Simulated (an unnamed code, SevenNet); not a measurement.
For SrCd₂P₂ (P-3m1, No. 164; start mp-8277), the machine-learned potential SevenNet-0 (trained on PBE and PBE+U data) gives:

lattice constant a: 4.400 Å
lattice parameter c: 7.300 Å

Q: What does PBEsol in the unnamed code (plane waves, PAW) give for the same quantities?

A: 
- lattice constant a: 4.309 Å (shrinks by 2.1 %)
- lattice parameter c: 7.186 Å (drops by 1.6 %)

Changes are worked out from the printed values.

Unless a cell is named, each level is at its own relaxed cell (SevenNet-0 24.47, PBEsol 23.11 Å³/atom).

Caveats: the relaxation could not lower the start's symmetry, so the cell can be a saddle point above a distorted one (SevenNet-0, PBEsol). The unnamed code's density-functional and Hartree–Fock values are scalar-relativistic unless marked +SOC, with PAW data made under PBE.

A start named mp-… is a Materials Project structure, which can be a computed phase never made.

The unnamed code is an electronic-structure program.
